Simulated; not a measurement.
## A computed series for PbI2: thickness series

Take PbI2 in the CdI2 type structure (space group P-3m1, No. 164; a = 4.559 Å, c = 6.973 Å) as the base.

Free-standing slabs (3 atom(s) a layer) normal to the stacking axis with 15 Å of vacuum; in-plane cell relaxed.

The values are results of DFT with PBE-D3(BJ), PAW potentials and a 420 eV plane-wave cutoff, spin-orbit coupling left out, not measurements.

Notes on the quantities. excess energy per area of both faces: slab less bulk energy over the cell's area: twice a surface energy; electron mass: in plane.

```tsv
change	excess energy per area of both faces	in-plane lattice parameter a	gap character	electron mass	band gap
base	–	4.559 Å	–	–	2.18 eV
1 layer	…	…	indirect, K–Γ (67 % along) → Γ	…	2.58 eV
2 layers	0.21 J/m²	4.556 Å	indirect, K–Γ (83 % along) → Γ	0.25 mₑ (at Γ)	…
3 layers	0.21 J/m²	4.557 Å	direct at Γ	0.25 mₑ (at Γ)	2.33 eV
4 layers	0.21 J/m²	4.558 Å	direct at Γ	0.25 mₑ (at Γ)	2.28 eV
```

Q: Complete the table.

A: 
- 1 layer, excess energy per area of both faces: 0.20 J/m²
- 1 layer, in-plane lattice parameter a: 4.553 Å
- 1 layer, electron mass: 0.27 mₑ (at Γ)
- 2 layers, band gap: 2.44 eV

Slab and bulk share the same 8 × 8 k-mesh in plane; along the stacking axis the bulk has 5 points and the slabs one. Spin-orbit coupling, missing from the scalar runs, can matter with I and Pb. Masses are band curvatures over ±0.01 Å⁻¹ around the edge. No phonon test of stability was made.
